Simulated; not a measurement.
A structure of SnS2 on SnS2 (SnS2 octahedral (1T); facing atoms over hollows or bridges) off equilibrium:

```yaml
crystal:
  lattice:
    - [3.66429, 0.00000, 0.00000]
    - [-1.83214, 3.17337, 0.00000]
    - [0.00000, 0.00000, 27.22000]
  atoms:
    - { symbol: S, position: [0.66667, 0.33333, 0.33064] }
    - { symbol: Sn, position: [0.00000, 0.00000, 0.38501] }
    - { symbol: S, position: [0.33333, 0.66667, 0.43938] }
    - { symbol: S, position: [0.83333, 0.66667, 0.56062] }
    - { symbol: Sn, position: [0.50000, 0.00000, 0.61499] }
    - { symbol: S, position: [0.16667, 0.33333, 0.66936] }
```

All values below come from PBE+D3(BJ) (plane waves to 420 eV, PAW). Spin–orbit coupling is left out. Its k-point mesh 9×9×1, Fermi–Dirac width 0.01 eV. A dipole correction is on.

Question: What forces act on the atoms (eV/Å, in the order given)?

Answer: 
```tsv
atom	Fx	Fy	Fz
S1	0.000	-0.005	-0.038
Sn2	0.000	-0.007	0.028
S3	0.000	0.012	0.074
S4	0.000	0.012	-0.075
Sn5	0.000	-0.007	-0.027
S6	0.000	-0.005	0.037
```
